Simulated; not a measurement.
Terminations of the (100) face of zinc-blende GaN (a metastable polymorph) against the chemical potential of N. Δμ(N) runs from -0.87 eV (Ga-rich) to 0 (N-rich), a span set by the bulk's formation energy; reservoirs: alpha gallium, ½ N2(g). Values are surface energies in J/m², without vibrational terms. Labels give the top and bottom planes; other terminations than these are not in the comparison. The slabs are relaxed in 1×1 surface cells, which rule out dimers and other reconstructions that need a larger cell and can lower these energies.

All values below come from PBE (plane waves to 420 eV, PAW).

```
Δμ(N) (eV)  N / N (excess 1 N)  Ga / Ga (excess 1 Ga)
----------  ------------------  ---------------------
-0.87                     5.84                   1.99
-0.70                     5.71                   2.12
-0.52                     5.57                   2.26
-0.35                     5.44                   2.39
-0.17                     5.30                   2.53
0.00                      5.17                   2.66
```
